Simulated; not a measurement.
Consider interstitial Cu in corundum, charge state +1. These are PBE, PAW (plane waves to 420 eV) values and carry that method's errors.

Settings: 270 host sites, the relaxed PBE lattice, the Γ point alone, smearing 0.01 eV, spin-restricted, no image-charge correction. Static, classical nuclei. The charge state is imposed; whether it is stable for some Fermi level was not computed. Sites that were not tried may lie lower.

Barriers: single points on a 2×2×2 k-point mesh shifted by half a step along c at the bands' geometries.

The step: a direct jump of one Cu atom; the atom moves 3.53 Å along (-0.67, -0.33, 0.17) of the unit cell; the moving atom starts with neighbours 2 Al at 2.21; 6 O at 2.09 Å and ends with 2 Al at 2.21; 6 O at 2.09 Å.

**Question.** Estimate the migration barrier of this step that PBE, PAW returns for this input.

**Answer.** 2.27 eV, the same both ways. At the saddle the moving atom has neighbours Al at 2.09, Al at 2.20; O at 1.78, O at 1.87, O at 1.92, O at 2.18 Å. The saddle point's order was not checked.
